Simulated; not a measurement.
The reference is CsPbBr3 in the cubic perovskite structure (space group Pm-3m, No. 221).

```xyz
5
Lattice="6.0028 0.0000 0.0000 0.0000 6.0028 0.0000 0.0000 0.0000 6.0028" Properties=species:S:1:pos:R:3 pbc="T T T"
Cs     0.0000     0.0000     0.0000
Pb     3.0014     3.0014     3.0014
Br     3.0014     0.0000     3.0014
Br     0.0000     3.0014     3.0014
Br     3.0014     3.0014     0.0000
```

Cartesian axes are those of the cell as printed.

Calculations: PBE, PAW, 420 eV (spin-orbit coupling left out).

Before the change:

| Property | Value |
|---|---|
| Hole mass | 0.18 mₑ (at R) |
| Valley order | R along ⟨111⟩ 1.78 eV |

It is then changed as follows: tensor shear ε_xy = +0.33 % (engineering shear γ = 0.0066); the atoms relax in the strained cell.

Q: How does this affect the energy relative to the base, hole mass, valley order and stress?

A: The energy is nearly the same; the hole mass stays 0.18 mₑ (at R); the valley order (the lowest conduction-band minima on the path, energy above the VBM, named in the base's zone) goes from R along ⟨111⟩ 1.78 eV to R along [111] 1.77 eV; M along [101] 2.27 eV; the stress (xx, yy, zz, yz, xz, xy; compression positive) is (0.00, 0.00, 0.00, 0.00, 0.00, -0.03) GPa.

Spin-orbit coupling, missing from the scalar runs, can matter with Pb. The levels and masses belong to the bands next to the band gap. Masses are band curvatures over ±0.01 Å⁻¹ around the edge. No phonon test of stability was made. Many cubic perovskites are stable only at high temperature; tilts and polar distortions were not tested. This is not the structure that CsPbBr3 has at room temperature and ambient pressure.
